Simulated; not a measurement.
Consider MnSi (space group P2_13, No. 198; a = 4.518 Å; ferromagnetic).

The values are results of PBE, no spin-orbit coupling, earlier PAW set, not measurements.

Before the change:

| Item | Result |
|---|---|
| Largest site moment | 0.98 μB |
| Shortest interatomic distance | 2.279 Å |

Modification: cell and atoms relaxed at a pressure of 9 GPa.

Predict the new largest site moment.

The largest site moment decreases by 0.06 μB to 0.92 μB.

What happens to the shortest interatomic distance?

The shortest interatomic distance falls by 0.025 Å to 2.254 Å.

Other magnetic orders, which the real material may have, were not ruled out. Load acts through the strain it causes; cell and atoms are relaxed under it. Whether these cells are dynamically stable was not tested. Competing high-pressure phases were not computed.
